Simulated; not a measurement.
## Several settings converged on NaMoO2 (R3m, 4 atoms in the cell)

```yaml
crystal:
  lattice:
    - [1.60869, 0.92878, 5.19322]
    - [-1.60869, 0.92878, 5.19322]
    - [0.00000, -1.85756, 5.19322]
  atoms:
    - { symbol: Na, position: [0.50321, 0.50321, 0.50321] }
    - { symbol: Mo, position: [0.00000, 0.00000, 0.00000], spin: 2.0 }
    - { symbol: O, position: [0.26510, 0.26510, 0.26510] }
    - { symbol: O, position: [0.73490, 0.73490, 0.73490] }
```
(The spins are starting values, not results.)

Base method: LDA (PW92), default PAW files made with PBE (plane waves).

Base settings: basis.ecutwfc = 420 eV; kpoints.mp_grid.grid = 9 9 9; hamiltonian.xc = lda; hamiltonian.pseudopotentials = {kind: paw} (the program's default PAW files); magnetization.spin_polarized = true; scf.occupations.method = fermi_dirac; scf.occupations.width = 0.05 eV.

The count of work is k-points × plane waves × bands × iterations; it is no time. 

**Shifted k-point meshes**

In this ladder: kpoints.mp_grid.shift = 0.5 0.5 0.5. At 4 4 4, 5 5 5 and 6 6 6 the results match those of the last ladder below, where no shift is set, far more closely than either is converged. Both evidently sample equivalent points, so the two ladders don't show what a shift does.

Only quantities that move along the ladder and can be compared are tabulated.

The magnetic state is not the same in all runs (site moments differ, or a search went on to a lower state), so steps between rows are not convergence errors alone.

```tsv
kpoints.mp_grid.grid	free energy less the last step's (meV/atom)	pressure (GPa)	largest difference of a force vector from the last step's (eV/Å)	net moment (μB/atom)	count of work / last
2 2 2	-56.46	-16.03	0.107	0.124	0.0017
3 3 3	-7.58	-14.43	0.423	0.194	0.0048
4 4 4	7.33	-14.38	0.205	0.211	0.0080
5 5 5	-3.57	-15.58	0.045	0.000	0.016
6 6 6	-1.70	-15.42	0.021	0.000	0.028
8 8 8	0.61	-15.38	0.003	0.000	0.056
10 10 10	-0.15	-15.40	0.001	0.000	0.095
23 23 23	0.00	-15.40	0.000	0.000	1.0
```

Coarsest kpoints.mp_grid.grid that holds the free energy within 1 meV/atom of the last step, with all finer ones: 8 8 8, at 0.056 of the last step's count of work; the step before is off by 1.7 meV/atom.

Coarsest kpoints.mp_grid.grid that holds the forces within 0.005 eV/Å of the last step, with all finer ones: 8 8 8, at 0.056 of the last step's count of work; the step before is off by 0.021 eV/Å.

Coarsest kpoints.mp_grid.grid that holds the pressure within 0.05 GPa of the last step, with all finer ones: 6 6 6, at 0.028 of the last step's count of work; the step before is off by 0.18 GPa.

Two neighbours can agree and both be off: 3 3 3 and 4 4 4 differ by 0.06 GPa in the pressure, yet lie about 1.0 GPa from the last step.

**The k-point mesh at a smearing width of 0.3 eV**

In this ladder: scf.occupations.width = 0.3 eV.

Only quantities that move along the ladder and can be compared are tabulated.

```csv
kpoints.mp_grid.grid,free energy less the last step's (meV/atom),pressure (GPa),largest difference of a force vector from the last step's (eV/Å),count of work / last
4 4 4,0.86,-12.97,0.045,0.011
5 5 5,0.28,-13.11,0.000,0.016
6 6 6,0.08,-13.16,0.005,0.028
9 9 9,0.00,-13.16,0.000,0.074
13 13 13,0.01,-13.16,0.000,0.20
23 23 23,0.00,-13.16,0.000,1.0
```

Coarsest kpoints.mp_grid.grid that holds the forces within 0.01 eV/Å of the last step, with all finer ones: 5 5 5, at 0.016 of the last step's count of work; the step before is off by 0.045 eV/Å.

Coarsest kpoints.mp_grid.grid that holds the free energy within 0.5 meV/atom of the last step, with all finer ones: 5 5 5, at 0.016 of the last step's count of work; the step before is off by 0.86 meV/atom.

Coarsest kpoints.mp_grid.grid that holds the pressure within 0.05 GPa of the last step, with all finer ones: 5 5 5, at 0.016 of the last step's count of work; the step before is off by 0.19 GPa.

**The k-point mesh at a smearing width of 0.05 eV**

The second cell is the first with its lattice scaled by 0.98.

Only quantities that move along the ladder and can be compared are tabulated.

The magnetic state is not the same in all runs (site moments differ, or a search went on to a lower state), so steps between rows are not convergence errors alone.

| kpoints.mp_grid.grid | free energy less the last step's (meV/atom) | energy of the compressed cell less the first (meV/atom) | pressure (GPa) | largest difference of a force vector from the last step's (eV/Å) | net moment (μB/atom) | count of work / last |
|---|---|---|---|---|---|---|
| 4 4 4 | 7.31 | -42.62 | -14.39 | 0.203 | 0.210 | 0.010 |
| 5 5 5 | -3.55 | -47.81 | -15.58 | 0.045 | 0.000 | 0.016 |
| 6 6 6 | -1.70 | -47.09 | -15.42 | 0.021 | 0.000 | 0.032 |
| 13 13 13 | -0.07 | -46.98 | -15.40 | 0.001 | 0.000 | 0.22 |
| 23 23 23 | 0.00 | -46.94 | -15.40 | 0.000 | 0.000 | 1.0 |

Coarsest kpoints.mp_grid.grid that holds the net moment within 0.01 μB/atom of the last step, with all finer ones: 5 5 5, at 0.016 of the last step's count of work; the step before is off by 0.21 μB/atom.

Coarsest kpoints.mp_grid.grid that holds the free energy within 1 meV/atom of the last step, with all finer ones: 13 13 13, at 0.22 of the last step's count of work; the step before, 6 6 6, is off by 1.7 meV/atom. No mesh between these two is in this ladder, so a coarser one than 13 13 13 may do: in the first ladder, 8 8 8 was enough.

Coarsest kpoints.mp_grid.grid that holds the energy of the compressed cell less the first within 1 meV/atom of the last step, with all finer ones: 5 5 5, at 0.016 of the last step's count of work; the step before is off by 4.3 meV/atom.

The energy difference between the two cells stays within 1 meV/atom of the last step's from 5 5 5 on, while the total is still off by more at 6 6 6: much of the error is common to both cells and cancels.

On the base run: the starting cell comes from a database of computed structures (which also holds hypothetical and non-ambient phases and stackings), without a prior relaxation at this level. Its lattice was rescaled by up to half a per cent. One atom was moved a little off its site on purpose. The starting moments vanished: the run ended non-magnetic. The program warned that a starting moment was not kept. In the base run, with a pressure of about -15 GPa the cell is away from its equilibrium volume at this level. The program's pressure includes its estimate of the finite-basis (Pulay) stress.

Keys are those of the program.
